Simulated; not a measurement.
A periodic model of amorphous Si₂₄O₄₈NaCl: The frame is taken from the quench, at a set temperature of 300 K (mean kinetic temperature of the stretch 342 K), run with the CHGNet potential and a short-range wall. Anions were pushed apart under 1.9 Å during the dynamics, to hinder bonds among them. The volume is set by the preparation, not predicted. It is a model cell: composition and starting density were chosen by hand, and all elements were melted together. The stretch lasted under a few ps.

```yaml
crystal:
  lattice:
    - [10.41091, 0.00000, 0.00000]
    - [0.00000, 10.41091, 0.00000]
    - [0.00000, 0.00000, 10.41091]
  atoms:
    - { symbol: Si, position: [0.92557, 0.48797, 0.43004] }
    - { symbol: Si, position: [0.89246, 0.50937, 0.14124] }
    - { symbol: Si, position: [0.94316, 0.99648, 0.15133] }
    - { symbol: Si, position: [0.32938, 0.34087, 0.10825] }
    - { symbol: Si, position: [0.52223, 0.53638, 0.73245] }
    - { symbol: Si, position: [0.04325, 0.75116, 0.06782] }
    - { symbol: Si, position: [0.06894, 0.07080, 0.62105] }
    - { symbol: Si, position: [0.13084, 0.34704, 0.54908] }
    - { symbol: Si, position: [0.81600, 0.95012, 0.76044] }
    - { symbol: Si, position: [0.31014, 0.02083, 0.78126] }
    - { symbol: Si, position: [0.65557, 0.04960, 0.17716] }
    - { symbol: Si, position: [0.71093, 0.19709, 0.92014] }
    - { symbol: Si, position: [0.28672, 0.90556, 0.05364] }
    - { symbol: Si, position: [0.97090, 0.70124, 0.79835] }
    - { symbol: Si, position: [0.55557, 0.83496, 0.76350] }
    - { symbol: Si, position: [0.05567, 0.26553, 0.12637] }
    - { symbol: Si, position: [0.12563, 0.61652, 0.57460] }
    - { symbol: Si, position: [0.44617, 0.27488, 0.85020] }
    - { symbol: Si, position: [0.36185, 0.50850, 0.48999] }
    - { symbol: Si, position: [0.39517, 0.10061, 0.26525] }
    - { symbol: Si, position: [0.78515, 0.48298, 0.88667] }
    - { symbol: Si, position: [0.49999, 0.52050, 0.21675] }
    - { symbol: Si, position: [0.55293, 0.78084, 0.05974] }
    - { symbol: Si, position: [0.12429, 0.08221, 0.33853] }
    - { symbol: O, position: [0.36330, 0.16796, 0.77089] }
    - { symbol: O, position: [0.56654, 0.65603, 0.15271] }
    - { symbol: O, position: [0.94559, 0.36666, 0.12013] }
    - { symbol: O, position: [0.27705, 0.63193, 0.53535] }
    - { symbol: O, position: [0.07566, 0.70792, 0.91688] }
    - { symbol: O, position: [0.36554, 0.49382, 0.11912] }
    - { symbol: O, position: [0.24960, 0.99870, 0.92638] }
    - { symbol: O, position: [0.17636, 0.80739, 0.11783] }
    - { symbol: O, position: [0.65724, 0.51229, 0.80588] }
    - { symbol: O, position: [0.85835, 0.51819, 0.29281] }
    - { symbol: O, position: [0.67993, 0.16555, 0.06782] }
    - { symbol: O, position: [0.34198, 0.00887, 0.14543] }
    - { symbol: O, position: [0.92930, 0.01997, 0.67273] }
    - { symbol: O, position: [0.28319, 0.06900, 0.37251] }
    - { symbol: O, position: [0.60970, 0.80358, 0.91021] }
    - { symbol: O, position: [0.76817, 0.05251, 0.86610] }
    - { symbol: O, position: [0.39530, 0.79085, 0.02594] }
    - { symbol: O, position: [0.19974, 0.98465, 0.67257] }
    - { symbol: O, position: [0.90161, 0.55951, 0.81200] }
    - { symbol: O, position: [0.87143, 0.81484, 0.81520] }
    - { symbol: O, position: [0.59479, 0.23443, 0.82481] }
    - { symbol: O, position: [0.11057, 0.47413, 0.64867] }
    - { symbol: O, position: [0.01864, 0.61735, 0.45976] }
    - { symbol: O, position: [0.60724, 0.90450, 0.13625] }
    - { symbol: O, position: [0.79734, 0.32870, 0.90225] }
    - { symbol: O, position: [0.48663, 0.48740, 0.58560] }
    - { symbol: O, position: [0.43798, 0.93755, 0.74920] }
    - { symbol: O, position: [0.00988, 0.62142, 0.13859] }
    - { symbol: O, position: [0.17788, 0.33688, 0.06145] }
    - { symbol: O, position: [0.93493, 0.86335, 0.07404] }
    - { symbol: O, position: [0.51656, 0.68952, 0.71541] }
    - { symbol: O, position: [0.43168, 0.43895, 0.81520] }
    - { symbol: O, position: [0.01700, 0.35830, 0.43741] }
    - { symbol: O, position: [0.06161, 0.72204, 0.67360] }
    - { symbol: O, position: [0.05364, 0.05347, 0.47125] }
    - { symbol: O, position: [0.41576, 0.55586, 0.35100] }
    - { symbol: O, position: [0.35735, 0.25509, 0.23275] }
    - { symbol: O, position: [0.54988, 0.09411, 0.28280] }
    - { symbol: O, position: [0.06054, 0.96212, 0.25600] }
    - { symbol: O, position: [0.68194, 0.89734, 0.68790] }
    - { symbol: O, position: [0.81146, 0.02945, 0.22484] }
    - { symbol: O, position: [0.11093, 0.22218, 0.63853] }
    - { symbol: O, position: [0.00118, 0.12795, 0.06185] }
    - { symbol: O, position: [0.78969, 0.55385, 0.03190] }
    - { symbol: O, position: [0.61277, 0.41702, 0.22305] }
    - { symbol: O, position: [0.40964, 0.26970, 0.99905] }
    - { symbol: O, position: [0.10426, 0.21561, 0.26738] }
    - { symbol: O, position: [0.26724, 0.37906, 0.48374] }
    - { symbol: Na, position: [0.27088, 0.58998, 0.94130] }
    - { symbol: Cl, position: [0.78179, 0.46206, 0.55832] }
```

All values below come from PBE, scalar-relativistic without spin-orbit coupling (plane waves to 420 eV, PAW). Sampling: the zone centre alone; Fermi-Dirac width 0.02 eV; no spin polarisation.

### Question
What static pressure (without the ions' kinetic part) does the frame have on this sampling and cutoff?

### Answer
-0.07 GPa

### Question
Give the DFT forces beside those of the CHGNet potential, and the mean absolute difference of the components.

### Answer

```
atom     Fx     Fy     Fz  Fx CHGNet  Fy CHGNet  Fz CHGNet
----  -----  -----  -----  ---------  ---------  ---------
Si1    0.17   0.93  -0.59       0.25       0.91      -0.29
Si2    0.10   1.72   1.25       0.40       1.80       0.96
Si3    2.00   1.69   0.19       2.19       1.75      -0.05
Si4   -0.14   0.41   0.50      -0.69       0.27       0.23
Si5    0.85  -0.98  -1.35       0.96      -0.90      -1.15
Si6    0.02   0.03  -1.14       0.00       0.11      -1.27
Si7    1.05  -1.01   1.07       1.10      -1.03       1.23
Si8   -1.27   1.68   0.99      -1.25       1.39       0.85
Si9   -0.56  -0.06  -0.89      -0.53      -0.14      -0.82
Si10  -0.50  -0.10  -0.33      -0.55      -0.11      -0.40
Si11   2.34  -0.49  -0.93       2.29      -0.54      -0.93
Si12   1.48  -1.06  -0.95       1.48      -1.09      -1.13
Si13  -0.47  -2.21  -1.42      -0.62      -1.99      -1.29
Si14   0.66  -1.46   0.42       0.64      -1.35       0.34
Si15   1.23  -0.22   0.61       1.23      -0.30       0.42
Si16   0.63  -2.73  -0.26       0.59      -2.75      -0.26
Si17  -1.27  -0.23   0.95      -1.05      -0.01       1.07
Si18   0.02   1.31  -0.78       0.17       1.41      -1.02
Si19   1.91  -0.24  -1.37       1.56      -0.30      -0.77
Si20  -2.37   1.78  -0.90      -2.45       1.33      -0.78
Si21   0.31   1.14   0.28       0.16       1.05      -0.04
Si22   1.65  -0.53   0.29       0.40       0.61       0.28
Si23  -0.76  -0.09  -0.68      -0.59       0.06      -1.16
Si24   1.50  -2.29   0.16       1.36      -2.02       0.20
O25   -0.47   1.09  -0.01      -0.51       1.12      -0.02
O26   -0.51   0.77  -0.68      -0.51       0.17      -0.28
O27   -1.16   0.77  -0.13      -1.29       0.85      -0.09
O28   -1.37   0.74   0.76      -1.19       0.57       0.54
O29   -0.08   0.34   0.36      -0.03       0.37       0.46
O30    0.48  -0.61   0.14       0.82      -0.45       0.26
O31    0.29  -1.52   0.09       0.23      -1.57       0.11
O32    1.79   1.23  -0.68       1.78       1.18      -0.73
O33   -0.04   0.17  -0.13       0.18       0.20      -0.02
O34   -0.13  -0.35   0.53      -0.32      -0.38       0.52
O35   -1.01  -0.95   0.83      -1.07      -1.03       0.95
O36    1.56   1.82   2.12       1.64       1.83       2.16
O37   -0.04   0.01   0.68      -0.05       0.03       0.69
O38   -0.10  -0.24   0.06      -0.12      -0.26      -0.02
O39   -0.31  -0.25   0.86      -0.45      -0.22       1.03
O40   -0.03   1.95   0.81      -0.01       2.02       0.81
O41   -0.21   0.80  -0.21      -0.03       0.69      -0.05
O42   -1.09   1.38   0.45      -1.01       1.38       0.40
O43    0.21   0.10  -0.22       0.16       0.09      -0.15
O44   -0.23   0.90   0.07      -0.20       0.91       0.10
O45   -1.09  -0.20   0.00      -1.17      -0.24       0.02
O46    0.38  -0.25  -0.68       0.35      -0.42      -0.72
O47   -0.24  -1.04  -0.62      -0.25      -1.07      -0.70
O48    0.44   1.27   0.23       0.43       1.19       0.23
O49    0.76  -0.80   0.18       0.79      -0.89       0.30
O50   -0.29  -0.08   0.11      -0.42      -0.07      -0.10
O51    0.30  -1.12   0.30       0.33      -1.15       0.26
O52   -0.72  -1.53   0.36      -0.69      -1.61       0.44
O53    0.40  -0.06  -0.24       0.61       0.01      -0.25
O54   -0.62  -0.29  -0.75      -0.66      -0.38      -0.78
O55   -1.03   1.21   0.00      -0.97       1.43      -0.08
O56   -1.49  -1.67   0.88      -1.57      -2.02       1.01
O57   -0.06   0.52   0.67      -0.12       0.53       0.60
O58    0.70  -0.28  -0.34       0.58      -0.29      -0.39
O59   -0.35   0.20  -0.46      -0.36       0.15      -0.50
O60    0.27  -0.43  -0.10       0.53      -0.49      -0.51
O61    0.60  -1.27   0.65       0.81      -0.99       0.55
O62   -0.24  -0.17   0.50      -0.11      -0.05       0.47
O63   -0.54   1.70  -0.41      -0.49       1.66      -0.36
O64   -0.14   0.16   0.07      -0.21       0.21      -0.01
O65   -2.06   0.30   0.07      -2.11       0.31       0.19
O66   -0.17  -0.27   0.37      -0.20      -0.16       0.41
O67   -0.68  -0.94   0.89      -0.68      -0.96       1.07
O68    0.09  -1.03  -0.59      -0.03      -1.02      -0.38
O69   -1.91   0.81  -0.21      -1.11       0.36      -0.14
O70    0.60  -0.65  -1.08       0.64      -0.52      -0.87
O71   -0.44   0.72  -0.26      -0.46       0.68      -0.24
O72    1.30   0.04  -0.22       1.34       0.16      -0.22
Na73   0.06   0.02   0.16       0.07       0.03       0.04
Cl74   0.07  -0.01  -0.27       0.09      -0.05      -0.25
```
(forces in eV/Å)
Mean absolute difference 0.117 eV/Å against an r.m.s. DFT component of 0.90 eV/Å.
